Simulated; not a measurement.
Base system: PbS in the rock salt structure (space group Fm-3m, No. 225; a = 6.0090 Å).

Method: PBE, spin-orbit coupling left out, earlier PAW set.

One change was made to it. Results:

The lattice parameter a falls by 0.586 Å, from 6.009 Å to 5.423 Å; the band gap changes from 0.50 eV to zero.

Which of these changes matches the shifts?
(A) Pb → Se
(B) Pb → Re
(C) S → Pt
(D) Pb → Bi

A, Pb → Se. For comparison, the lattice parameter a in the other runs: Pb → Re gives 4.940 Å; Pb → Bi gives 5.953 Å; S → Pt gives 5.720 Å.

Other magnetic orders, which the real material may have, were not ruled out. Spin-orbit coupling, missing from the scalar runs, can matter with Pb. Whether these cells are dynamically stable was not tested. As relaxed here, ReS, BiS and PtPb are hypothetical phases, not in the database extracts checked. For SeS in this form, whether it has been made was not checked. Spin-polarised in the final run: ReS; the other runs are not. An odd electron count without spin: BiS.
